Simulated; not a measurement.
GaAs under load (space group R3m), r2SCAN with spin-orbit coupling, rigid bands run with an electronic-structure code. Condition of this run: biaxial stress in (111) of 1.2 GPa (compression positive) (the target of the relaxation). Band gap 0.95 eV, N_c = 3.68e17 cm⁻³ and N_v = 5.84e18 cm⁻³ at 300 K, direction-averaged conductivity masses of 0.0634 mₑ (electrons) and 0.354 mₑ (holes). Take k_BT = 0.02585 eV.

Question: Find the intrinsic carrier density and the intrinsic Fermi level.

Answer: n_i = √(N_c N_v) exp(−E_g/2k_BT) = 1.47e18 × exp(−18.37) = 1.5e10 cm⁻³. The level lies (k_BT/2) ln(N_v/N_c) = 36 meV from mid-gap (positive towards the conduction band). Each 0.1 eV added to the gap lowers n_i by a factor of 6.9.

Question: What thermal injection velocity √(2k_BT/πm) limits a ballistic channel?

Answer: 2.14e7 cm/s for electrons and 9.04e6 cm/s for holes, a ratio of √(m_h/m_e) = 2.36, for dilute carriers and the direction-averaged masses. Under this load holes are markedly heavier along [111] than in the (111) plane, so their velocity depends on the channel's direction.

Question: What built-in voltage has an abrupt junction with N_A = 1e16 and N_D = 1e17 cm⁻³, all dopants ionised?

Answer: V_bi = E_g/e − (k_BT/e) ln(N_c N_v/(N_A N_D)) = 0.95 − 0.02585 × 7.67 = 0.75 V, for the computed gap.

The r2SCAN gap lies well below the measured gap of GaAs, so this n_i is orders of magnitude too high and the built-in voltage too low for the real material. Rigid bands with the computed gap; masses take one relaxation time for all states. Geometry: cell and atoms relaxed with PBEsol.
